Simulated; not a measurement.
Starting geometry of a relaxation of a model of amorphous Si₈Al₂₂O₄₉, as a machine-learned potential (CHGNet) left it. It is a model cell: composition and starting density were chosen by hand, and all elements were melted together.

```
Al22O49Si8
1.0
    9.92529     0.00000     0.00000
    0.00000     9.92529     0.00000
    0.00000     0.00000     9.92529
Si Al O
8 22 49
Direct
  0.37545   0.75271   0.62304
  0.72302   0.50245   0.84235
  0.18624   0.50846   0.69817
  0.33883   0.23261   0.61580
  0.65376   0.83625   0.55002
  0.96141   0.18565   0.98118
  0.83480   0.36170   0.38177
  0.30221   0.13166   0.32716
  0.29510   0.86110   0.89230
  0.08233   0.33203   0.32267
  0.19825   0.99367   0.63352
  0.46360   0.42160   0.98671
  0.88953   0.61074   0.57689
  0.21318   0.60076   0.01437
  0.73934   0.19624   0.75753
  0.92164   0.81622   0.35530
  0.66408   0.17163   0.05515
  0.68015   0.90304   0.27171
  0.54243   0.34478   0.27668
  0.53647   0.88782   0.05444
  0.42321   0.13859   0.88045
  0.17751   0.62663   0.43135
  0.75098   0.79109   0.82856
  0.00178   0.97822   0.83291
  0.22087   0.84339   0.21048
  0.90428   0.09080   0.50856
  0.94001   0.77067   0.08362
  0.60373   0.14989   0.47377
  0.43772   0.63537   0.23747
  0.93648   0.45989   0.06732
  0.03961   0.60916   0.07222
  0.91009   0.83636   0.91300
  0.85875   0.98315   0.37600
  0.25790   0.14174   0.49488
  0.45863   0.19339   0.33507
  0.95427   0.24951   0.42983
  0.02006   0.70658   0.46009
  0.78157   0.75193   0.48699
  0.04554   0.84294   0.21527
  0.30481   0.98380   0.26676
  0.88693   0.12796   0.83417
  0.36918   0.54299   0.08826
  0.62632   0.02017   0.14397
  0.03261   0.53167   0.65770
  0.56243   0.50464   0.86887
  0.16362   0.46214   0.39148
  0.52285   0.73551   0.55222
  0.25136   0.36166   0.65676
  0.31952   0.10961   0.72936
  0.92394   0.40401   0.24290
  0.49863   0.24124   0.58963
  0.51086   0.50510   0.32370
  0.83344   0.19334   0.08340
  0.28951   0.87041   0.54884
  0.39345   0.77058   0.78167
  0.15955   0.90528   0.79045
  0.27721   0.61570   0.59125
  0.02487   0.33603   0.98002
  0.22053   0.55015   0.84933
  0.75018   0.14662   0.58554
  0.28059   0.70179   0.30495
  0.69327   0.27581   0.35767
  0.63657   0.79735   0.95289
  0.80666   0.78472   0.21012
  0.70046   0.89681   0.69374
  0.60967   0.14728   0.87906
  0.06576   0.06059   0.98541
  0.36651   0.28993   0.93286
  0.57332   0.32097   0.10355
  0.60716   0.96167   0.43907
  0.24611   0.77876   0.04062
  0.81428   0.48292   0.48056
  0.76563   0.36655   0.76584
  0.02098   0.02720   0.62715
  0.79863   0.52702   0.98697
  0.40566   0.98208   0.96670
  0.19346   0.22235   0.24924
  0.78054   0.63093   0.74142
  0.52655   0.79214   0.20934
```

The numbers are results of PBE, scalar-relativistic without spin-orbit coupling (plane waves to 420 eV, PAW), not measurements. Sampling: the zone centre alone; Fermi-Dirac width 0.02 eV; no spin polarisation. The cell may change its volume and shape.

Neighbours within Si-Si 2.60 Å, Si-Al 2.55 Å, Si-O 1.96 Å, Al-Al 2.66 Å, Al-O 2.26 Å, O-O 1.58 Å count as bonded. Two cations that share two anions don't count as bonded, nor two that share one unless they lie closer than Si-Si 2.38 Å, Si-Al 2.48 Å, Al-Al 2.59 Å.

What does the relaxation do?

The energy falls by 4 meV/atom in 10 steps, and the largest force component goes from 0.41 to 0.026 eV/Å. Self-consistency was reached. The volume changes by +1.4 %, to 991.0 Å³ (the energy change holds a step of up to some meV/atom where a fresh plane-wave basis is taken at the new cell). Stress components of up to 0.0 GPa stay. Mean coordination at one set of cut-offs (metal atoms count anions alone where O, N, F or Cl are present): Si 4.00 to 4.00, Al 4.27 to 4.23, O 2.57 to 2.55.

How do the atoms move (Å, apart from the cell's own change and a common shift)?


```
atom     dx     dy     dz
----  -----  -----  -----
O33    0.51   0.05   0.27
O74    0.08   0.22   0.25
Al18  -0.26  -0.18  -0.10
Al26   0.13   0.11   0.16
O70    0.16   0.00  -0.09
O79   -0.09  -0.08  -0.14
O46    0.11  -0.04  -0.09
Al29  -0.08  -0.08  -0.10
O64    0.00   0.13   0.06
O36    0.04   0.10   0.09
O41   -0.08   0.03   0.11
Al20  -0.02  -0.02  -0.14
O43   -0.08  -0.08  -0.07
Al24   0.02   0.10   0.07
O42   -0.09  -0.08  -0.03
O37   -0.01  -0.09  -0.08
O53   -0.05  -0.04   0.09
O58   -0.06  -0.01   0.09
O47    0.00   0.09  -0.06
O75   -0.10  -0.03   0.02
O63   -0.01  -0.09  -0.05
O76   -0.04  -0.05  -0.08
Al16   0.05   0.07   0.03
Si6   -0.05   0.02   0.07
Al11   0.03   0.03   0.08
Al12  -0.05  -0.06  -0.03
O52    0.01  -0.02  -0.08
O69   -0.06  -0.06  -0.01
Al22   0.01  -0.07  -0.04
O31   -0.07   0.03  -0.02
O48    0.07   0.03  -0.02
O51    0.01  -0.07  -0.02
Al9    0.01  -0.06  -0.04
O68   -0.07  -0.02  -0.03
Al27  -0.02   0.07   0.01
O32   -0.02   0.07   0.01
Al30  -0.06   0.03   0.02
O44    0.03  -0.02  -0.06
Al13   0.02  -0.02  -0.06
Al28   0.07   0.00  -0.01
Al15  -0.04   0.04   0.03
O55    0.03  -0.04  -0.04
O67   -0.01   0.05   0.04
O71    0.05  -0.03   0.00
Al14  -0.06   0.01  -0.02
Al17  -0.04  -0.05   0.01
O72   -0.06   0.01   0.02
O45   -0.05  -0.02  -0.02
Si5    0.05   0.01  -0.01
O66   -0.05   0.01   0.02
O56   -0.01  -0.03   0.04
O54   -0.02   0.04   0.02
Al21  -0.05   0.00  -0.01
O60    0.02   0.01   0.04
O39    0.02  -0.01  -0.05
Si7    0.00   0.03   0.04
Al23   0.03   0.00  -0.03
O59   -0.03   0.02  -0.02
O57    0.01   0.02  -0.04
O40    0.01  -0.01   0.04
O50    0.00   0.03   0.03
O35    0.02  -0.03  -0.01
Si2   -0.04   0.00   0.01
O73    0.00   0.01   0.04
Si1   -0.01   0.02  -0.03
Si3    0.03   0.02  -0.02
O38    0.03   0.00  -0.01
Al10   0.03   0.00   0.00
Al25   0.02   0.02  -0.01
O65    0.02  -0.01  -0.03
O77    0.02  -0.02  -0.02
O62    0.02   0.02   0.01
Al19   0.00  -0.02  -0.02
Si4    0.00  -0.01  -0.02
Si8    0.01  -0.01   0.00
O34    0.00   0.02   0.00
O61    0.00  -0.01  -0.01
O78    0.01   0.00   0.01
O49    0.00   0.01   0.00
```
